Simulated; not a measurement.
# Mg: Mg → Si

The parent structure is Mg in the hcp (Mg type) structure (space group P6_3/mmc, No. 194; a = 3.1864 Å, c = 5.2238 Å).

Perturbation: full substitution Mg → Si, then cell and atoms are relaxed.

Level of theory: PBE, PAW, cutoff 420 eV, no spin-orbit coupling. Settings: 20×20×10 k-points, 0.05 eV Fermi–Dirac smearing, for the changed cell.

```json
[
 {"quantity": "volume per atom", "base": "22.97 Å³", "changed": "14.36 Å³", "shift": "-8.61 Å³"},
 {"quantity": "density", "base": "1.76 g/cm³", "changed": "3.25 g/cm³", "shift": "+1.49 g/cm³"},
 {"quantity": "lattice parameter a", "base": "3.186 Å", "changed": "2.688 Å", "shift": "-0.498 Å"},
 {"quantity": "c/a ratio", "base": "1.639", "changed": "1.707", "shift": "+0.068"},
 {"quantity": "space group", "base": "P6_3/mmc (No. 194)", "changed": "P6_3/mmc (No. 194)", "shift": "–"},
 {"quantity": "shortest interatomic distance", "base": "3.186 Å", "changed": "2.688 Å", "shift": "-0.498 Å"},
 {"quantity": "band gap", "base": "zero", "changed": "zero", "shift": "–"}
]
```

No phonon test of stability was made. For Si in this form, whether it has been made was not checked. This is not the structure that Si has at room temperature and ambient pressure.
